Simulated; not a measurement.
We consider cubic perovskite RbCdF₃, described by r²SCAN+rVV10 (plane waves, PAW).

Settings: plane-wave cutoff 560 eV, 8×8×8 k mesh, Fermi–Dirac smearing 0.01 eV, scalar-relativistic PAW data made under PBE.

Cell (relaxed at this level):

CdRbF3 has the cubic space group Pm-3m (No. 221), the cubic perovskite structure, Pearson symbol cP5. Conventional cell: a = b = c = 4.392 Å, α = β = γ = 90.00°. Rb on 1a has 12 F at 3.106 Å (cuboctahedral). Cd on 1b has 6 F at 2.196 Å (octahedral). F on 3c has 2 Cd at 2.196 Å and 4 Rb at 3.106 Å (octahedral). (Neighbours: up to the widest gap in distance over summed covalent radii, below 1.35, at either atom; cation-cation and far metal-metal contacts left out.)

### Question
What does this level give for the bulk modulus B0, band gap, smallest direct gap on the k points sampled and pressure derivative B′ of the bulk modulus?

### Answer

bulk modulus B0: 69.2 GPa
band gap: 3.91 eV
smallest direct gap on the k points sampled: 5.67 eV
pressure derivative B′ of the bulk modulus: 4.8

Note: the relaxation could not lower the start's symmetry, so the cell can be a saddle point above a distorted one.

Spin–orbit coupling is not included.

Static lattice: no zero-point or thermal effects.

It cost about 2.3 core-minutes (a rough figure) of CPU time.
